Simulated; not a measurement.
## Ga(P,Sb): Ga8P7Sb

A 16-atom cell of Ga(P,Sb) started in the zinc blende structure, site fractions P 0.875, Sb 0.125, short-range order -0.14 among the nearest mixed sites of the first mixed sublattice (0 is random, a negative value favours unlike neighbours), space group P1 at the end.

The mixing enthalpy is taken against the end members in the zinc blende type, relaxed in the same cell and mesh.

Levels used, each named beside its values: PBE (plane waves to 420 eV, PAW); PBE with spin-orbit coupling (plane waves to 420 eV, PAW). Geometries and values that name no level are of the first. Values not marked SOC have no spin–orbit coupling. Its k-point mesh 4×4×4, Fermi–Dirac width 0.01 eV.

| Item | Result |
|---|---|
| volume per atom | 21.89 Å³ |
| Ga–P bonds (within 1.22 times the sum of covalent radii) | 2.405 Å on average, from 2.381 to 2.427 (28) |
| Ga–Sb bonds (within 1.22 times the sum of covalent radii) | 2.555 Å on average, from 2.555 to 2.555 (4) |
| mixing enthalpy per site of the mixed sublattice | 80 meV |
| departure of the mean lattice parameter from Vegard's line | under 0.15 %, inside the noise of the relaxations |
| PBE gap over the mesh and listed points off it | 0.69 eV |
| PBE+SOC gap over the mesh and listed points off it | 0.59 eV |

```xyz
16
Lattice="-0.0001 5.5951 5.5951 5.5949 0.0001 5.5949 5.5949 5.5949 0.0001" Properties=species:S:1:pos:R:3 pbc="T T T"
Ga     0.0751     0.0762    -0.0797
Ga     2.7189     2.7175    -0.0790
Ga     2.7991    -0.0089     2.7908
Ga     5.6713     2.7195     2.8716
Ga    -0.0034     2.8031     2.7913
Ga     2.7224     5.6687     2.8695
Ga     2.7995     2.7971     5.5962
Ga     5.5850     5.5895     5.5976
P      1.3971     1.3965     1.3966
Sb     4.1963     4.1928     1.3942
P      4.1947     1.3964     4.1920
P      6.9912     4.1936     4.1955
P      1.3991     4.1960     4.1938
P      4.1945     6.9924     4.1927
P      4.1935     4.1928     6.9911
P      6.9916     6.9903     6.9918
```
